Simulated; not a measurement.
Start of a relaxation of (Ti,Zr)O2 alloy cell Ti3ZrO8 (anatase start), prepared with a machine-learned potential:

```xyz
24
Lattice="1.9349 -1.9459 -4.9838 -7.7448 -0.0011 -0.0016 0.0011 7.7768 0.0031" Properties=species:S:1:pos:R:3 pbc="T T T"
Ti    -3.8625    -0.0069    -0.0048
Zr    -0.0118     0.0001    -0.0919
Ti    -3.8781     3.9172     0.1062
Ti    -0.1086     3.8841     0.0516
Ti    -1.9305    -0.0305    -2.5976
Ti    -5.7000     0.0025    -2.5430
Ti    -1.9461     3.8935    -2.4866
Zr    -5.7968     3.8865    -2.3995
O     -2.0390    -0.0212    -0.5313
O     -5.7156    -0.0159    -0.5460
O     -1.9548     3.8964    -0.3356
O     -5.7694     3.9022    -0.2967
O     -1.9328     5.8197    -2.9936
O     -5.8136     5.8946    -2.9150
O     -1.9232     1.9572    -2.9358
O     -5.8346     1.8812    -2.9239
O     -0.0930     3.9025    -1.9454
O     -3.7697     3.9078    -1.9601
O     -0.0392    -0.0155    -2.1947
O     -3.8538    -0.0098    -2.1558
O     -1.9505    -0.0165    -4.5395
O     -5.7839     0.0584    -4.5530
O     -1.9398     3.8979    -4.4785
O     -5.8039     3.8219    -4.5588
```

Level of theory: PBE (plane waves to 420 eV, PAW). Spin–orbit coupling is left out; the runs are not spin-polarised. Its k-point mesh 5×3×3, Fermi–Dirac width 0.01 eV.

Held fixed: nothing of the cell; free forces relaxed under 0.03 eV/Å.

Question: What does it relax into, and how much energy is released?

Answer: The energy falls by 0.043 eV, and the end has space group P-1.

```xyz
24
Lattice="1.9273 -1.9369 -4.9913 -7.7242 -0.0042 -0.0041 0.0042 7.7339 0.0070" Properties=species:S:1:pos:R:3 pbc="T T T"
Ti    -3.8513     0.0025    -0.0162
Zr    -0.0088     0.0080    -0.0813
Ti    -3.9115     3.9047     0.0954
Ti    -0.1347     3.8657     0.0466
Ti    -1.8809    -0.0432    -2.5903
Ti    -5.6577    -0.0042    -2.5415
Ti    -1.9411     3.8590    -2.4787
Zr    -5.7836     3.8535    -2.4136
O     -2.0173    -0.0167    -0.5452
O     -5.7056    -0.0133    -0.5485
O     -1.9486     3.8625    -0.3518
O     -5.7568     3.8789    -0.3129
O     -1.9376     5.7811    -2.9806
O     -5.7955     5.8505    -2.9294
O     -1.9362     1.9470    -2.9387
O     -5.8459     1.8697    -2.9287
O     -0.0868     3.8749    -1.9464
O     -3.7751     3.8782    -1.9497
O     -0.0355    -0.0174    -2.1820
O     -3.8438    -0.0010    -2.1431
O     -1.9289    -0.0224    -4.5475
O     -5.7434     0.0507    -4.5616
O     -1.9232     3.8774    -4.4986
O     -5.7895     3.8038    -4.5540
```
